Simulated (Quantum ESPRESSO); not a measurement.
**How a calculation on RbSrCO₃F (P-6m2, 7 atoms in the cell) responds to its settings**

```xyz
7
Lattice="5.4033 0.0000 0.0000 -2.7017 4.6794 0.0000 0.0000 0.0000 4.8911" Properties=species:S:1:pos:R:3 pbc="T T T"
Rb     2.7017     1.5598     0.0000
Sr     0.0000     0.0000     2.4455
C      0.0000     3.1196     2.4455
O      0.0000     4.4300     2.4455
O      1.1349     2.4644     2.4455
O     -1.1348     2.4644     2.4455
F      0.0000     0.0000     0.0000
```

Base run A: PBEsol, GBRV 1.5 ultrasoft (PBESOL) pseudopotentials in Quantum ESPRESSO, self-consistent single point.

Its settings: ecutwfc = 40 Ry; ecutrho = 200 Ry; occupations = smearing; smearing = gauss; degauss = 0.0036749 Ry; K_POINTS = automatic 5 5 5 0 0 0; conv_thr = 1e-08 Ry.

The starting cell comes from a database of computed structures (which also holds hypothetical and non-ambient phases and stackings), without a prior relaxation at this level. Its lattice was rescaled by a random factor within 2.5 % of one. In the base run, with a pressure of about -4 GPa the cell is away from its equilibrium volume at this level.

Runs:
- B: potentials: GBRV 1.5 ultrasoft (LDA) [LDA (PZ)]
- C: input_dft: default → blyp; potentials: GBRV 1.5 ultrasoft (PBE) [BLYP]
- D: input_dft: default → wc; potentials: GBRV 1.5 ultrasoft (PBE) [Wu-Cohen GGA]
- E: input_dft: default → vdw-df2; potentials: GBRV 1.5 ultrasoft (PBE) [vdW-DF2]
- F: input_dft: default → vdw-df-cx; potentials: GBRV 1.5 ultrasoft (PBE) [vdW-DF-cx]
- G: input_dft: default → rvv10; potentials: GBRV 1.5 ultrasoft (PBE) [rVV10]

```
run  pressure (GPa)  largest force (eV/Å)  gap on the mesh (eV)
---  --------------  --------------------  --------------------
A             -4.31                 0.775                 4.047
B             -7.29                 1.128                 3.787
C             -0.16                 0.313                 4.142
D                 …                 0.630                 4.164
E             -0.63                 0.096                     …
F             -3.38                 0.494                 4.132
G                 …                 0.217                 3.631
```

### Question
Some entries are withheld; supply them.

### Answer

- D, pressure (GPa): -3.85
- E, gap on the mesh (eV): 3.666
- G, pressure (GPa): -2.85

Left out of this page: 3 runs of the series held back from this collection.
